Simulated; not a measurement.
## CaS, response to strain

The reference is CaS in the rock salt structure (space group Fm-3m, No. 225; a = 5.712 Å). Axes: x, y, z lie along the cube axes.

Strains are applied to the cell and any free atomic positions relax.

Level of theory: DFT with PBE, PAW potentials and a 420 eV plane-wave cutoff, no SOC.

Notes on the quantities. energy relative to the base: free energy F; pressure: mean of the normal stresses, compression positive.

```tsv
case	energy relative to the base	electron mass	band gap	pressure	smallest direct gap
base	0 meV/atom	1.4 mₑ along k, 0.31 mₑ across (at X)	2.38 eV	-0.01 GPa	3.18 eV
tensor shear ε_xy = +1.43 %	+2.0 meV/atom	1.4 mₑ along k, 0.31 mₑ across (at X)	2.30 eV	-0.01 GPa	3.07 eV
tensor shear ε_xy = +0.29 %	+0.1 meV/atom	1.4 mₑ along k, 0.31 mₑ across (at X)	2.37 eV	-0.01 GPa	3.16 eV
tensor shear ε_xy = +0.57 %	+0.3 meV/atom	1.4 mₑ along k, 0.31 mₑ across (at X)	2.35 eV	-0.01 GPa	3.14 eV
tensor shear ε_xy = +1.71 %	+2.9 meV/atom	1.4 mₑ along k, 0.31 mₑ across (at X)	2.29 eV	0.00 GPa	3.05 eV
tensor shear ε_xy = +2.00 %	?	1.4 mₑ along k, 0.31 mₑ across (at X)	?	0.00 GPa	?
tensor shear ε_xy = +0.86 %	+0.7 meV/atom	1.4 mₑ along k, 0.32 mₑ across (at X)	2.34 eV	-0.01 GPa	3.12 eV
tensor shear ε_xy = +1.14 %	+1.3 meV/atom	1.4 mₑ along k, 0.32 mₑ across (at X)	2.32 eV	-0.01 GPa	3.09 eV
```

Task: What belongs in the blanks?

Result: 
- tensor shear ε_xy = +2.00 %, energy relative to the base: +3.9 meV/atom
- tensor shear ε_xy = +2.00 %, band gap: 2.27 eV
- tensor shear ε_xy = +2.00 %, smallest direct gap: 3.02 eV

Effective masses come from finite differences of ±0.01 Å⁻¹. Along k means along the line from Γ to the band edge. Whether these cells are dynamically stable was not tested.
